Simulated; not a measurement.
A periodic model of molten Si60O30: The frame is taken from the liquid, at a set temperature of 3200 K (mean kinetic temperature of the stretch 3261 K), run with the CHGNet potential and a short-range wall. O atoms were pushed apart under 1.9 Å during the dynamics, to hinder bonds among them. The volume is set by the preparation, not predicted. It is a model cell: composition and starting density were chosen by hand, and all elements were melted together. Formal charges leave 180 electrons over. Levels lie close to the Fermi energy in this frame, and no moments were tried. The stretch lasted under a few ps.

```xyz
90
Lattice="11.7752 0.0000 0.0000 0.0000 11.7752 0.0000 0.0000 0.0000 11.7752" Properties=species:S:1:pos:R:3 pbc="T T T"
Si    11.7691     7.2490     5.3521
Si     9.3540     3.4550     4.0323
Si     6.7642     5.9477     3.6394
Si    11.5755     8.0217     0.7641
Si     2.4781     0.3407     5.1103
Si     9.4379     6.7061     2.6954
Si     1.0653     5.5311     1.8956
Si     6.9327     0.3682     7.3287
Si    10.6379    10.5016    10.9404
Si     5.7671    10.6131    10.3249
Si     5.3996     1.2587     1.4683
Si     0.7885     4.7759     3.8598
Si     1.9085    11.2724    11.3727
Si     4.2643     9.6532     3.3278
Si     3.0833    11.6718     7.3293
Si     7.8356    11.0806    10.6573
Si     0.5101     2.0206     1.1319
Si     5.0586     4.4111    10.9089
Si     9.2401     5.7156     6.1867
Si     7.4914     4.2622     4.8900
Si     2.7845    10.9791     1.8190
Si     2.7886     2.1047     2.7557
Si     8.4994    10.1789     1.9598
Si     9.7917     8.8990     7.9411
Si     0.8767    10.2493     8.8878
Si     1.8213     7.7369     3.2347
Si    10.1680     3.4816     6.1440
Si     8.8050    11.1538     4.1642
Si     4.9877     9.9863     8.3029
Si     5.2465     4.2942     2.6917
Si     4.4378     6.3798     4.0357
Si     4.5774     4.0600     7.3995
Si     2.1481     3.6068     0.0879
Si     0.4167     3.7971     8.8522
Si     2.2700     9.0222     5.2917
Si     6.6598     1.8801     4.7627
Si     2.0597     5.7719     9.9656
Si    10.5832     1.8115     9.1335
Si     0.4827     9.6402     6.3429
Si     7.4690     5.2831     0.2981
Si     6.4136     5.1914     7.4930
Si     3.0042     5.4368     6.5199
Si     3.3772     3.1775     5.8247
Si     6.6479     7.6525     6.7902
Si     2.0749     8.7622     0.8835
Si     5.2891    10.8924     0.9346
Si     6.0903     1.2164     9.6236
Si     1.0682     0.3887     2.9929
Si    11.2487    10.5649     2.1278
Si     7.9642     9.3370     5.3497
Si     4.3673     6.7555     7.5618
Si     9.9736     8.2435    10.8566
Si     6.5006     3.5312     8.9622
Si     9.0152     4.8709     8.3995
Si     6.8872     8.5548    10.5529
Si     0.0151     5.8291     7.7019
Si     7.2058     6.4616     9.8094
Si     9.7721     3.3212     0.5597
Si     5.0478     7.2912     1.1861
Si     8.4221     3.9333    10.1862
O      5.8539     0.7702     5.5466
O      3.4057     1.3455     5.7906
O      1.3968    10.9308     7.4810
O      3.5156     3.7572    10.6285
O      7.2072    10.5278     7.5920
O     11.2222     6.4697     1.6589
O      5.3879     5.8291    10.1716
O      2.0509    10.9307     9.7536
O      3.4648     8.2427     0.4077
O      8.9381    11.6964     2.5948
O      9.9755     3.2848     9.6863
O      8.1714     3.4978    11.7440
O      5.3153     4.2397     0.8471
O      4.8859     7.8076     3.0401
O      6.3112     7.7183     0.2291
O     11.2828    10.9211     0.6012
O      2.1284     4.2100     4.3357
O     10.9480    10.5524     9.3156
O      0.2058     8.8873     7.9872
O      4.5646    10.8661     7.1983
O      7.1349     7.6760     8.5230
O      8.7997     5.8996     1.2902
O      9.7399     3.3471     2.3027
O      1.3422     1.0227    11.6389
O      0.2981     4.8891    10.1015
O      9.7575     7.9846     9.1762
O     10.0309     1.9051     7.5949
O     11.2547     3.8204     4.3717
O      8.2699    10.6011     0.4099
O      5.0923     8.4975     7.5475
```

Method: PBE, scalar-relativistic without spin-orbit coupling (plane waves to 420 eV, PAW). Sampling: the zone centre alone; Fermi-Dirac width 0.1 eV; no spin polarisation. One k-point is coarse where levels lie close to the Fermi energy, as here: forces can move by some tenths of an eV/Å on a denser mesh.

### Question
What static pressure (without the ions' kinetic part) does the frame have on this sampling and cutoff?

### Answer
2.39 GPa

### Question
List the forces that the calculation returns.

### Answer

```csv
atom,Fx,Fy,Fz
Si1,0.51,-0.83,-0.01
Si2,2.43,-0.56,-3.39
Si3,0.04,0.68,-0.36
Si4,0.02,-1.23,0.90
Si5,-3.24,-4.39,-4.12
Si6,-0.32,-0.65,-1.41
Si7,-0.28,1.95,-2.74
Si8,-0.07,-0.38,-0.49
Si9,-2.40,-1.35,-1.03
Si10,-3.02,-0.37,0.44
Si11,-0.58,1.63,0.87
Si12,-3.89,0.45,2.29
Si13,-0.18,0.03,1.84
Si14,0.27,-0.66,0.33
Si15,-0.53,1.14,1.14
Si16,3.68,1.30,-0.88
Si17,1.16,-0.51,-0.60
Si18,0.54,-1.60,0.43
Si19,-0.14,0.38,-0.08
Si20,-0.94,0.11,1.85
Si21,0.93,0.03,-0.18
Si22,1.17,0.35,-0.88
Si23,-0.09,-1.08,0.12
Si24,0.65,2.12,-3.14
Si25,-3.65,-1.17,-0.79
Si26,-0.13,-0.27,0.53
Si27,0.48,-1.38,2.32
Si28,0.40,1.13,2.06
Si29,3.72,-4.57,4.04
Si30,-0.41,0.12,-1.23
Si31,-0.62,0.02,0.10
Si32,-0.35,-1.11,1.06
Si33,0.43,0.98,0.37
Si34,0.41,-0.19,-0.70
Si35,2.24,-1.34,-2.23
Si36,0.83,0.27,-1.55
Si37,-2.03,-0.61,-0.19
Si38,0.61,-0.63,-0.76
Si39,-2.02,-0.30,0.11
Si40,0.82,2.31,2.16
Si41,2.22,2.21,-2.24
Si42,-3.01,0.64,-0.67
Si43,-0.27,-0.83,-2.10
Si44,0.62,0.10,0.51
Si45,-2.51,0.54,1.49
Si46,-1.11,-1.36,0.47
Si47,0.88,0.34,0.05
Si48,0.46,0.61,0.77
Si49,-0.23,-2.82,3.64
Si50,-0.35,-0.79,0.53
Si51,1.00,0.58,0.87
Si52,-1.42,0.41,0.70
Si53,-0.41,-2.21,2.34
Si54,0.54,2.40,-3.66
Si55,0.53,-0.76,1.62
Si56,0.04,-0.12,-1.43
Si57,-0.96,-1.42,-1.03
Si58,2.72,-0.37,3.85
Si59,-1.81,-0.41,0.07
Si60,-0.44,-0.87,-1.70
O61,0.57,-0.84,2.24
O62,2.35,5.79,1.18
O63,-1.05,-0.61,-0.40
O64,-0.44,0.64,0.92
O65,-0.95,0.74,-0.55
O66,1.38,0.42,-0.26
O67,0.08,1.49,0.20
O68,0.96,0.11,0.89
O69,3.74,-1.72,-0.51
O70,-0.31,0.73,-0.57
O71,-1.60,0.22,1.58
O72,-0.60,-0.87,2.67
O73,-0.05,-0.17,-0.89
O74,-0.36,2.27,-1.14
O75,0.05,1.76,1.12
O76,0.01,2.39,-3.23
O77,3.14,-2.23,1.22
O78,2.93,1.35,-0.87
O79,1.51,0.94,0.24
O80,-2.66,3.97,-5.50
O81,0.26,-0.06,-1.18
O82,-1.19,-0.67,-0.47
O83,-1.05,-0.46,-0.05
O84,-0.40,0.11,-0.35
O85,1.83,0.88,1.16
O86,0.64,-2.17,2.90
O87,0.27,0.61,-1.56
O88,-0.40,0.10,0.22
O89,-0.77,0.39,0.99
O90,-0.86,-0.80,-0.27
```
(forces in eV/Å)
